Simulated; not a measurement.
PdIn: energy against strain

PdIn (CsCl type, Pm-3m, 18.071 Å³/atom at rest) under an equal strain ε in the (001) plane with the normal axis free, as in a coherent film. PBE in a plane-wave DFT program (PAW, default set), 420 eV, 17×17×17 Γ-centred mesh, Fermi-Dirac smearing 0.10 eV; ions are relaxed within the symmetry of each cell.

Here s stands for strain and y for E less E0.

| strain (%) | E less E0 (meV/atom) |
|---|---|
| -1.50 | 1.50 |
| -1.00 | 0.62 |
| -0.50 | 0.14 |
| 0.00 | 0.00 |
| 0.50 | 0.18 |
| 1.00 | 0.72 |
| 1.50 | 1.70 |
| 3.00 | ? |

Fit y of the 7 rows that show it with a parabola. Least squares gives y = -0.022 + 0.0600·s + 0.7162·s². Residuals (row less fit): 0.001, -0.014, 0.013, 0.022, -0.007, -0.034, 0.021; standard error 0.025 (degrees of freedom: 4). Twice the quadratic coefficient over the volume, 2 × 0.7162 meV × 10⁴ × 0.1602 / 18.071 Å³, is twice the biaxial elastic modulus of this plane = 127 ± 1.9 GPa.

Problem. What does the fit predict for y at s = 3.00, and how far is the calculated value from it?

Solution. y = -0.022 + 0.0600 × 3.0 + 0.7162 × 3.0² = 6.604 meV/atom. The calculation gives 7.64 meV/atom, 1.036 meV/atom above the prediction (13.6 % of the range of y in the table). The row lies outside the fitted rows, so this is an extrapolation. From the scatter of the fitted rows alone, a prediction at this place has a standard error of 0.095 meV/atom, so the miss is 10.9 times that.

One order more, fitted to all 13 runs of the series, follows each within 0.11, so the miss is the next term of a smooth law. In a metal these values are sensitive to mesh and smearing; energies are taken to zero smearing, stresses follow the free energy. Rows are the converged runs of the series near zero and its far end; series whose fitted rows scatter by over a few per cent of the range, as at a crossing or softening among them, aren't shown in this form. Most that stay on the fit to the last digits aren't either.
